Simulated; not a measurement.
**Several settings converged on a (110) slab of HfSi2 (cut from a parent of space group no. 63; 12 atoms in the cell)**

```
CELL_PARAMETERS angstrom
      3.65956     0.00000     0.00000
      0.00000     7.54291     0.00000
      0.00000     0.00000    20.34671
ATOMIC_POSITIONS crystal
  Hf 0.75000 0.38944 0.48156
  Hf 0.25000 0.90511 0.34404
  Hf 0.75000 0.27187 0.65596
  Hf 0.25000 0.78754 0.51844
  Si 0.75000 0.17707 0.36923
  Si 0.25000 0.11749 0.45636
  Si 0.25000 0.54783 0.40358
  Si 0.75000 0.74672 0.42201
  Si 0.75000 0.05949 0.54364
  Si 0.25000 0.99991 0.63077
  Si 0.25000 0.43025 0.57799
  Si 0.75000 0.62915 0.59642
```

Base method: LDA (PW92), default PAW files made with PBE (plane waves).

Base settings: basis.ecutwfc = 420 eV; kpoints.mp_grid.grid = 7 3 1; hamiltonian.xc = lda; hamiltonian.pseudopotentials = {kind: paw} (the program's default PAW files); scf.occupations.method = gaussian; scf.occupations.width = 0.1 eV.

The count of work is k-points × plane waves × bands × iterations; it is no time. Core times come from one kind of shared machine, to one figure; runs under 30 s give none.

**The vacuum**

The mesh stays at the base's, so the ladder's end is converged at best in this setting alone.

Only quantities that move along the ladder and can be compared are tabulated.

```csv
vacuum between outermost atoms (Å),free energy less the last step's (meV/atom),largest difference of a force vector from the last step's (eV/Å),count of work / last,core time / last (rough)
3.0,-154.68,1.733,0.23,–
4.0,-57.49,0.710,0.26,–
5.0,-19.60,0.273,0.28,–
6.0,-6.28,0.106,0.31,–
7.0,-1.93,0.032,0.37,–
8.0,-0.58,0.008,0.40,–
10.0,-0.06,0.001,0.45,–
12.0,0.00,0.001,0.50,0.5
14.0,0.01,0.001,0.56,0.5
17.0,0.01,0.001,0.64,0.6
20.0,0.00,0.001,0.65,0.6
25.0,0.00,0.001,0.86,0.8
30.0,0.00,0.000,1.0,1
```

Smallest vacuum between outermost atoms (Å) that holds the forces within 0.01 eV/Å of the last step, with all finer ones: 8.0, at 0.40 of the last step's count of work; the step before is off by 0.032 eV/Å.

Smallest vacuum between outermost atoms (Å) that holds the free energy within 1 meV/atom of the last step, with all finer ones: 8.0, at 0.40 of the last step's count of work; the step before is off by 1.9 meV/atom.

**The plane-wave cutoff**

The mesh stays at the base's, so the ladder's end is converged at best in this setting alone.

Only quantities that move along the ladder and can be compared are tabulated.

```tsv
basis.ecutwfc	free energy less the last step's (meV/atom)	largest difference of a force vector from the last step's (eV/Å)	count of work / last	core time / last (rough)
210 eV	1476.27	0.181	0.14	–
250 eV	377.95	0.024	0.16	–
295 eV	58.26	0.021	0.21	–
355 eV	4.68	0.006	0.28	–
420 eV	0.80	0.001	0.39	0.4
505 eV	0.34	0.000	0.47	0.5
630 eV	0.11	0.000	0.72	0.7
840 eV	0.00	0.000	1.0	1
```

Coarsest basis.ecutwfc that holds the free energy within 1 meV/atom of the last step, with all finer ones: 420 eV, at 0.39 of the last step's count of work and about 0.4 of the last step's time; the step before is off by 4.7 meV/atom.

Coarsest basis.ecutwfc that holds the forces within 0.02 eV/Å of the last step, with all finer ones: 355 eV, at 0.28 of the last step's count of work; the step before is off by 0.021 eV/Å.

On the base run: the starting cell comes from a database of computed structures (which also holds hypothetical and non-ambient phases and stackings), without a prior relaxation at this level. The slab is cut from that crystal, and its faces are unrelaxed. Its lattice was rescaled by up to half a per cent. Spin polarisation is off, though cut faces can carry moments; the slab shows no gap. In the base run, forces exceed 1 eV/Å.

Left out of this page: 1 run of the series outside the window shown, repeating another row's setting, or not comparable.

Keys are those of the program.
